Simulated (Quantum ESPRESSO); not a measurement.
# A self-consistent single point of NaIn (Fd-3m, 4 atoms in the cell) with Quantum ESPRESSO

Method of the run: PBEsol, GBRV 1.5 ultrasoft (PBESOL) pseudopotentials (plane waves; Quantum ESPRESSO 7.5).

This input was run:

```fortran
&control
 calculation = 'scf'
 prefix = 'pwscf'
 outdir = './out'
 pseudo_dir = './'
 tprnfor = .true.
 tstress = .true.
/
&system
 ibrav = 2
 celldm(1) = 14.1977013469
 nat = 4
 ntyp = 2
 ecutwfc = 40
 ecutrho = 200
 occupations = 'smearing'
 smearing = 'gauss'
 degauss = 0.0073499
/
&electrons
 conv_thr = 1.0d-10
/
ATOMIC_SPECIES
In   114.8180  in_pbesol_v1.4.uspp.F.UPF
Na    22.9898  na_pbesol_v1.5.uspp.F.UPF
ATOMIC_POSITIONS alat
In    0.0000000000    0.0000000000    0.0000000000
In   -0.2500000000    0.2500000000    0.2500000000
Na   -0.5000000000    0.5000000000    0.5000000000
Na   -0.7500000000    0.7500000000    0.7500000000
K_POINTS automatic
6 6 6  0 0 0
```

The program printed (abridged):

```
     G-vector sticks info
     --------------------
     sticks:   dense  smooth     PW     G-vecs:    dense   smooth      PW
     Sum        1393    1111    313                34327    24357    3839

     bravais-lattice index     =            2
     lattice parameter (alat)  =      14.1977  a.u.
     unit-cell volume          =     715.4744 (a.u.)^3
     number of atoms/cell      =            4
     number of atomic types    =            2
     number of electrons       =        44.00
     number of Kohn-Sham states=           26
     kinetic-energy cutoff     =      40.0000  Ry
     charge density cutoff     =     200.0000  Ry
     scf convergence threshold =      1.0E-10
     mixing beta               =       0.7000
     number of iterations used =            8  plain     mixing
     Exchange-correlation= SLA  PW   PSX  PSC
                           (   1   4  10   8   0   0   0)

     crystal axes: (cart. coord. in units of alat)
               a(1) = (  -0.500000   0.000000   0.500000 )
               a(2) = (   0.000000   0.500000   0.500000 )
               a(3) = (  -0.500000   0.500000   0.000000 )

     reciprocal axes: (cart. coord. in units 2 pi/alat)
               b(1) = ( -1.000000 -1.000000  1.000000 )
               b(2) = (  1.000000  1.000000  1.000000 )
               b(3) = ( -1.000000  1.000000 -1.000000 )

     ./in_pbesol_v1.4.uspp.F.UPF
     Pseudo is Ultrasoft + core correction, Zval = 13.0
     Using radial grid of  889 points,  6 beta functions with:
     Q(r) pseudized with  6 coefficients,  rinner =    1.400   1.400   1.400
                                                       1.400   1.400

     ./na_pbesol_v1.5.uspp.F.UPF
     Pseudo is Ultrasoft, Zval =  9.0
     Using radial grid of  819 points,  5 beta functions with:
     Q(r) pseudized with  8 coefficients,  rinner =    1.250   1.250   1.250
                                                       1.250   1.250

     atomic species   valence    mass     pseudopotential
     In               13.00   114.81800     In( 1.00)
     Na                9.00    22.98980     Na( 1.00)

     48 Sym. Ops., with inversion, found (24 have fractional translation)

   Cartesian axes

     site n.     atom                  positions (alat units)
         1        In     tau(   1) = (   0.0000000   0.0000000   0.0000000  )
         2        In     tau(   2) = (  -0.2500000   0.2500000   0.2500000  )
         3        Na     tau(   3) = (  -0.5000000   0.5000000   0.5000000  )
         4        Na     tau(   4) = (  -0.7500000   0.7500000   0.7500000  )

     number of k points=    16  Gaussian smearing, width (Ry)=  0.0073
                       cart. coord. in units 2pi/alat
        k(    1) = (   0.0000000   0.0000000   0.0000000), wk =   0.0092593
        k(    2) = (  -0.1666667   0.1666667  -0.1666667), wk =   0.0740741
        k(    3) = (  -0.3333333   0.3333333  -0.3333333), wk =   0.0740741
   [... 13 lines left out ...]

     Dense  grid:    34327 G-vectors     FFT dimensions: (  48,  48,  48)

     Smooth grid:    24357 G-vectors     FFT dimensions: (  48,  48,  48)

     Initial potential from superposition of free atoms

     starting charge      40.9871, renormalised to      44.0000

     Self-consistent Calculation

     iteration #  1     ecut=    40.00 Ry     beta= 0.70
     Davidson diagonalization with overlap
     ethr =  1.00E-02,  avg # of iterations =  2.7

     total energy              =    -455.11006215 Ry
     estimated scf accuracy    <       4.31500826 Ry

     iteration #  2     ecut=    40.00 Ry     beta= 0.70
     Davidson diagonalization with overlap
     ethr =  9.81E-03,  avg # of iterations =  2.0

     total energy              =    -456.55879020 Ry
     estimated scf accuracy    <       0.91553998 Ry

     iteration #  3     ecut=    40.00 Ry     beta= 0.70
     Davidson diagonalization with overlap
     ethr =  2.08E-03,  avg # of iterations =  2.0

     total energy              =    -456.73150212 Ry
     estimated scf accuracy    <       0.02358509 Ry

   [... 5 blocks of this kind left out ...]

     iteration #  9     ecut=    40.00 Ry     beta= 0.70
     Davidson diagonalization with overlap
     ethr =  4.31E-11,  avg # of iterations =  3.5

     total energy              =    -456.73679438 Ry
     estimated scf accuracy    <          1.6E-09 Ry

     iteration # 10     ecut=    40.00 Ry     beta= 0.70
     Davidson diagonalization with overlap
     ethr =  3.72E-12,  avg # of iterations =  3.3

     End of self-consistent calculation

          k = 0.0000 0.0000 0.0000 (  3119 PWs)   bands (ev):

   -46.1748 -46.1664 -18.2835 -18.2835 -18.2835 -18.2461 -18.2461 -18.2461
    -8.0574  -8.0574  -8.0574  -8.0340  -8.0340  -7.8606  -7.8606  -7.8606
    -7.8457  -7.8457  -1.2463   5.4929   7.1101   7.1101   7.1101   7.9149
     7.9149   7.9149

          k =-0.1667 0.1667-0.1667 (  3059 PWs)   bands (ev):

   -46.1744 -46.1668 -18.2848 -18.2848 -18.2836 -18.2464 -18.2449 -18.2449
    -8.0682  -8.0682  -8.0548  -8.0180  -8.0180  -7.8727  -7.8727  -7.8639
    -7.8352  -7.8352  -1.0401   4.3700   6.5347   6.6586   6.6586   8.4337
     8.4337   8.8747

   [... 14 blocks of this kind left out ...]

     the Fermi energy is     6.4934 ev

!    total energy              =    -456.73679439 Ry
     estimated scf accuracy    <          7.7E-12 Ry
     smearing contrib. (-TS)   =      -0.00051674 Ry
     internal energy E=F+TS    =    -456.73627765 Ry

     The total energy is F=E-TS. E is the sum of the following terms:
     one-electron contribution =    -248.07149864 Ry
     hartree contribution      =     146.31284946 Ry
     xc contribution           =    -102.91569541 Ry
     ewald contribution        =    -252.06193305 Ry

     convergence has been achieved in  10 iterations

     Forces acting on atoms (cartesian axes, Ry/au):

     atom    1 type  1   force =    -0.00000000   -0.00000000   -0.00000000
   [... zero for the other atoms too ...]

     Total force =     0.000000     Total SCF correction =     0.000000

          total   stress  (Ry/bohr**3)                   (kbar)     P=      -21.44
  -0.00014575  -0.00000000  -0.00000000          -21.44       -0.00       -0.00
  -0.00000000  -0.00014575   0.00000000           -0.00      -21.44        0.00
  -0.00000000   0.00000000  -0.00014575           -0.00        0.00      -21.44

   JOB DONE.
```

The run converged in 10 iterations.

The starting cell comes from a database of published, mostly measured structures (it also holds non-ambient and calculated ones), without a prior relaxation at this level. Its lattice was rescaled by a random factor within 2.5 % of one.

Cost on one core of a shared machine: roughly 50 s.
